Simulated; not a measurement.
# GaS: element substitutions

Base system: GaS in the beta-GaS type structure (space group P6_3/mmc, No. 194; a = 3.534 Å, c = 15.041 Å; layered, stacked along the Cartesian z axis).

Each row replaces one element on all its sites; cell and atoms are relaxed.

Levels (PAW, earlier PAW set): PBEsol-D3(BJ) (420 eV, no SOC); HSE06 (420 eV, no SOC); PBEsol+SOC (420 eV, with spin-orbit coupling).

Band gaps by level, all at the geometries relaxed with PBEsol-D3(BJ):

```json
[
 {"case": "base", "PBEsol-D3(BJ)": "1.29 eV", "HSE06": "2.09 eV", "PBEsol+SOC": "1.29 eV"},
 {"case": "Ga → Be", "PBEsol-D3(BJ)": "3.20 eV", "HSE06": "?", "PBEsol+SOC": "3.20 eV"},
 {"case": "Ga → Ge", "PBEsol-D3(BJ)": "0.60 eV", "HSE06": "?", "PBEsol+SOC": "0.60 eV"}
]
```

### Question
What belongs in the blanks?

### Answer

- Ga → Be, HSE06: 4.30 eV
- Ga → Ge, HSE06: 1.34 eV

Single points use the geometry relaxed with PBEsol-D3(BJ). HSE06 gaps are upper bounds (no full band path). Differences between runs with and without spin-orbit coupling are approximate. Stability against distortions was not tested. As relaxed here, BeS and GeS are hypothetical phases, not in the database extracts checked. In both, the metal–metal bonds along z that GaS has broke on relaxing, so neither keeps the parent's structure type, though the space group stays P6_3/mmc. The gaps therefore reflect the changed bonding as well as the new element.
